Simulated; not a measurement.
```yaml
crystal:
  lattice:
    - [4.04606, 0.00000, 0.00000]
    - [-2.02303, 3.50399, 0.00000]
    - [0.00000, 0.00000, 26.51130]
  atoms:
    - { symbol: Al, position: [0.00000, 0.00000, 0.00012] }
    - { symbol: As, position: [0.00000, 0.00000, 0.09398] }
    - { symbol: Al, position: [0.66667, 0.33333, 0.12516] }
    - { symbol: As, position: [0.66667, 0.33333, 0.21870] }
    - { symbol: Al, position: [0.33333, 0.66667, 0.24992] }
    - { symbol: As, position: [0.33333, 0.66667, 0.34345] }
    - { symbol: Al, position: [0.00000, 0.00000, 0.37492] }
    - { symbol: As, position: [0.00000, 0.00000, 0.46878] }
    - { symbol: Al, position: [0.33333, 0.66667, 0.49995] }
    - { symbol: As, position: [0.33333, 0.66667, 0.59346] }
    - { symbol: Al, position: [0.66667, 0.33333, 0.62491] }
    - { symbol: As, position: [0.66667, 0.33333, 0.71873] }
    - { symbol: Al, position: [0.33333, 0.66667, 0.75015] }
    - { symbol: As, position: [0.33333, 0.66667, 0.84397] }
    - { symbol: Al, position: [0.66667, 0.33333, 0.87515] }
    - { symbol: As, position: [0.66667, 0.33333, 0.96866] }
```

Level of theory: PBE (plane waves to 420 eV, PAW). Spin–orbit coupling is left out; PBE gaps are too small against experiment. Its k-point mesh 9×9×2, Fermi–Dirac width 0.01 eV.

Question: Which polytype is this, and how does it compare with the cubic form?

Answer: AlAs 8H (hcchchhc), stacking ACBABCBC, hexagonality 50 %, space group P3m1 (a stacking that need not occur in nature); +2.5 meV/atom against 3C, layer spacing over a = 0.8190 (ideal 0.8165).
